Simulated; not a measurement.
The parent structure is Ag in the fcc (Cu type) structure (space group Fm-3m, No. 225; a = 4.054 Å; relaxed with 0.1 eV smearing). Axes: x, y, z lie along the cube axes.

Method: PBEsol, PAW, 420 eV (no SOC).

A first run, uniaxial strain ε_zz = −1.80 %, gives secant values C11 ≈ 150 GPa and C12 ≈ 110 GPa from its stress. A second run applies biaxial strain +1.25 %, plane normal [001], relaxed out of plane.

Task: What does linear elasticity predict for −ε⊥/ε∥ in the second run, and what does the run give?

Result: Linear elasticity: 2 C12/C11 = 1.47. The run gives 1.48; the difference is within the rounding of C11 and C12, so the two agree.

Stability against distortions was not tested.
